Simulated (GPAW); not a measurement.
A relaxation of the atoms of rock-salt NaCl (I4mm once one atom is displaced, 2 atoms in the cell) with GPAW.

Method: PBE, GPAW PAW datasets PBE (gpaw-data 1.0.1) (plane waves; GPAW).

The change in words: one atom moved by 0.15 angstrom; task: single point → relaxation of the atoms, with optimizer BFGS and fmax 0.05 eV/Å. Reference geometry:
```
CELL_PARAMETERS angstrom
      0.00000     2.82846     2.82846
      2.82846     0.00000     2.82846
      2.82846     2.82846     0.00000
ATOMIC_POSITIONS crystal
  Na 0.00000 0.00000 0.00000
  Cl 0.50000 0.50000 0.50000
```

Reference input (self-consistent single point, DFT PBE, plane waves, GPAW PAW datasets PBE (gpaw-data 1.0.1)): mode = pw; ecut = 800 eV; xc = PBE; kpts = 5 5 5; mesh shift (steps) = 0 0 0; occupations.name = fermi-dirac; occupations.width = 0.01 eV; nbands = -8; convergence.density = 1e-05 e/electron; convergence.bands = -6; symmetry.symmorphic = false; symmetry.tolerance = 0.0005. This run's input differs from it in these lines:

```diff
@@ -1,2 +1,3 @@
 from ase import Atoms
+from ase.optimize import BFGS
 from ase.units import GPa
@@ -8,3 +9,3 @@
                     [2.828460, 2.828460, 0.000000]],
-              scaled_positions=[[0.000000, 0.000000, 0.000000],
+              scaled_positions=[[0.026516, 0.026516, -0.026516],
                                 [0.500000, 0.500000, 0.500000]],
@@ -23,2 +24,8 @@
 
+opt = BFGS(atoms, logfile='-')
+converged = opt.run(fmax=0.05, steps=40)
+print('Relaxation converged:', converged)
+print('Cell:', atoms.cell.cellpar().round(4))
+print(atoms.get_scaled_positions().round(5))
+
 energy = atoms.get_potential_energy()
```

The program printed (abridged):

```
     iter     time        total  log10-change:
                         energy   eigst   dens
iter:   1 --:--:--    -6.825551   +0.65
iter:   2 --:--:--    -6.809353   -0.17  -1.31
iter:   3 --:--:--    -6.747248   -1.44  -1.35
iter:   4 --:--:--    -6.750959   -2.61  -1.61
iter:   5 --:--:--    -6.760950   -2.80  -1.72
iter:   6 --:--:--    -6.760701   -4.37  -2.76
iter:   7 --:--:--    -6.760603c  -5.22  -2.96
iter:   8 --:--:--    -6.760731c  -4.62  -2.82
iter:   9 --:--:--    -6.760739c  -5.85  -3.43
iter:  10 --:--:--    -6.760745c  -5.62  -3.49
iter:  11 --:--:--    -6.760744c  -6.83  -3.94
iter:  12 --:--:--    -6.760744c  -8.56c -4.43
iter:  13 --:--:--    -6.760744c  -8.07c -4.36
iter:  14 --:--:--    -6.760744c  -9.11c -4.52
iter:  15 --:--:--    -6.760744c  -9.40c -4.53
iter:  16 --:--:--    -6.760744c  -8.47c -4.56
iter:  17 --:--:--    -6.760744c  -8.98c -4.74
iter:  18 --:--:--    -6.760744c  -9.58c -4.82
iter:  19 --:--:--    -6.760744c  -9.01c -4.86
iter:  20 --:--:--    -6.760744c -10.00c -4.92
iter:  21 --:--:--    -6.760744c  -9.69c -4.97
iter:  22 --:--:--    -6.760744c -10.40c -5.10c
Converged after 22 iterations.

Dipole moment: (-0.000000, -0.000000, -0.890747) |e|*Ang

Energy contributions relative to reference atoms: (reference = -16973.559893)

Kinetic:         +8.359900
Potential:       -8.347079
External:        +0.000000
XC:              -6.812892
Entropy (-ST):   -0.000000
Local:           +0.039328
SIC:             +0.000000
--------------------------
Free energy:     -6.760744
Extrapolated:    -6.760744

Showing only first 2 kpts
 Kpt  Band  Eigenvalues  Occupancy
  0     5     -0.58193    2.00000
  0     6     -0.58193    2.00000
  0     7      4.50047    0.00000
  0     8     10.46048    0.00000

  1     5     -0.80588    2.00000
  1     6     -0.80112    2.00000
  1     7      5.93391    0.00000
  1     8      8.94847    0.00000

Fermi level: 1.38436

Gap: 5.082 eV
Transition (v -> c):
   [... lines left out ...]
Atomic positions and initial magnetic moments
Free energy:     -6.761982
Fermi level: 1.38436
Gap: 5.082 eV
Atomic positions and initial magnetic moments
Free energy:     -6.775682
Fermi level: 1.38436
Gap: 5.078 eV
   [... lines left out ...]
  1 Cl    0.00000    0.00000   -0.00977

BFGS:    2 --:--:--       -6.775682        0.009766
Relaxation converged: True
Cell: [ 4.  4.  4. 60. 60. 60.]
[[0.01272 0.01272 0.98728]
 [0.51408 0.51408 0.48592]]
Energy (eV): -6.775682
Stress tensor:
    -0.003069     0.000000    -0.000000
     0.000000    -0.003069     0.000000
    -0.000000     0.000000    -0.003077
Stress (GPa, Voigt): [-0.4916 -0.4916 -0.4929  0.     -0.      0.    ]
```

The run converged. GPAW prints stress with tension positive. 

Summary of the result:
- Free energy E − TS (from the program's reference atoms) = -6.7757 eV
- Top of the valence band (on the code's own zero) = -0.58 eV
- Gap on the k-point mesh = 5.08 eV
- Pressure = 0.49 GPa
- Largest force (vector length) = 0.010 eV/Å
- Relaxation steps = 2

The starting cell has typed, rounded lattice constants, without a prior relaxation at this level. Its lattice was rescaled by up to half a per cent. For this run, on top of that: one atom moved by 0.15 angstrom. The cell was held fixed, and the atoms went back almost to the rock-salt arrangement.

Cost on one core of a shared machine: roughly 60 s.
